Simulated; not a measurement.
## SnS (model structure, started from the rocksalt type, Fm-3m, No. 225, 2 atoms in the cell)

All values below come from r²SCAN (PAW).

Numerical settings: plane-wave cutoff 500 eV, 12×12×12 k mesh, Fermi–Dirac smearing 0.05 eV, scalar-relativistic PAW data made under PBE.

Cell (relaxed at this level):

```xyz
2
Lattice="0.0000 2.9060 2.9060 2.9060 0.0000 2.9060 2.9060 2.9060 0.0000" Properties=species:S:1:pos:R:3 pbc="T T T"
S      0.0000     0.0000     0.0000
Sn     2.9060     2.9060     2.9060
```

```
Item                           Result
--------  ---------------------------
band gap  0.36 eV (on the SCF k mesh)
```

Note: the relaxation could raise the start's symmetry but not lower it, so the cell can be a saddle point.

Spin–orbit coupling is not included.

Computed values are for the static lattice.

Cost on a shared machine: very roughly 50 core-seconds.

A model structure was made by putting elements into a prototype or built by hand; it is no filed structure, need not be a known phase, and can be a saddle point held by its symmetry.

The program is an electronic-structure code.
